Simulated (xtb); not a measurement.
xtb 6.7.1, GFN2-xTB: CC1(C)c2ccccc2-c2ccc(-c3sc(-c4c5ccccc5cc5ccccc45)c4c3OCCO4)cc21, 64 atoms. The geometry is a generated start, not checked to be a minimum at this level.

```yaml
run_flags: --ohess
method: GFN2-xTB
"--etemp (K)": 300 (default)
basis_functions: 184
valence_electrons: 184
```

Hardware: AMD EPYC (Zen 5), 96 cores on 1 socket, no SMT, 12 L3 cache groups; 94 cores' worth of CPU time may be used.

Each time is the median wall time of two to five repeats, run one at a time on the otherwise empty machine; start-up is included. Processes are pinned to neighbouring cores unless said otherwise. The build: conda-forge: gfortran, OpenMP (GNU), OpenBLAS with its own threads; another build can shift the numbers. Scratch files lie in a memory file system. This build's BLAS runs threads of its own beside OpenMP's, on the same cores; «BLAS threads» counts them.

First run (16 threads, 1 BLAS thread, detailed_input = none: broydamp=0.4 (default), acc = 1 (default)):

```
 SCC (total)                   0 d,  0 h,  0 min,  0.043 sec
 SCC setup                      ...        0 min,  0.000 sec (  0.231%)
 Dispersion                     ...        0 min,  0.001 sec (  2.114%)
 classical contributions        ...        0 min,  0.000 sec (  0.138%)
 integral evaluation            ...        0 min,  0.002 sec (  4.934%)
 iterations                     ...        0 min,  0.036 sec ( 83.451%)
 molecular gradient             ...        0 min,  0.004 sec (  8.494%)
 printout                       ...        0 min,  0.000 sec (  0.610%)
...
 total:
 * wall-time:     0 d,  0 h,  0 min,  3.575 sec
 *  cpu-time:     0 d,  0 h,  0 min, 54.835 sec
 * ratio c/w:    15.340 speedup
 SCF:
 * wall-time:     0 d,  0 h,  0 min,  0.044 sec
 *  cpu-time:     0 d,  0 h,  0 min,  0.703 sec
 * ratio c/w:    16.119 speedup
 ANC optimizer:
 * wall-time:     0 d,  0 h,  0 min,  1.723 sec
 *  cpu-time:     0 d,  0 h,  0 min, 27.116 sec
 * ratio c/w:    15.736 speedup
 analytical hessian:
 * wall-time:     0 d,  0 h,  0 min,  1.787 sec
 *  cpu-time:     0 d,  0 h,  0 min, 26.857 sec
 * ratio c/w:    15.032 speedup
```

Second run:

```
 SCC (total)                   0 d,  0 h,  0 min,  0.297 sec
 SCC setup                      ...        0 min,  0.005 sec (  1.841%)
 Dispersion                     ...        0 min,  0.011 sec (  3.776%)
 classical contributions        ...        0 min,  0.006 sec (  1.886%)
 integral evaluation            ...        0 min,  0.020 sec (  6.753%)
 iterations                     ...        0 min,  0.208 sec ( 69.833%)
 molecular gradient             ...        0 min,  0.047 sec ( 15.840%)
 printout                       ...        0 min,  0.000 sec (  0.067%)
...
 total:
 * wall-time:     0 d,  0 h,  0 min, 15.668 sec
 *  cpu-time:     0 d,  0 h,  3 min, 59.094 sec
 * ratio c/w:    15.260 speedup
 SCF:
 * wall-time:     0 d,  0 h,  0 min,  0.298 sec
 *  cpu-time:     0 d,  0 h,  0 min,  4.678 sec
 * ratio c/w:    15.692 speedup
 ANC optimizer:
 * wall-time:     0 d,  0 h,  0 min, 12.742 sec
 *  cpu-time:     0 d,  0 h,  3 min, 22.844 sec
 * ratio c/w:    15.919 speedup
 analytical hessian:
 * wall-time:     0 d,  0 h,  0 min,  2.580 sec
 *  cpu-time:     0 d,  0 h,  0 min, 30.985 sec
 * ratio c/w:    12.011 speedup
```

Which of these changes turns the first timing block into the second?
(A) acc = 0.01
(B) 16 threads, 2 BLAS threads
(C) acc = 10
(D) detailed_input = $hess;  sccacc=0.05; $end

B, 16 threads, 2 BLAS threads. The largest move is in geometry optimisation: 1.7 s to 13 s. The slower run has 2 BLAS threads beside the program's own on the same cores, and burns 4.5 times the CPU time. The other changes gave 4.0 s (detailed_input = $hess;  sccacc=0.05; $end), 3.2 s (acc = 10), 4.6 s (acc = 0.01), against 16 s here and 3.6 s at first.
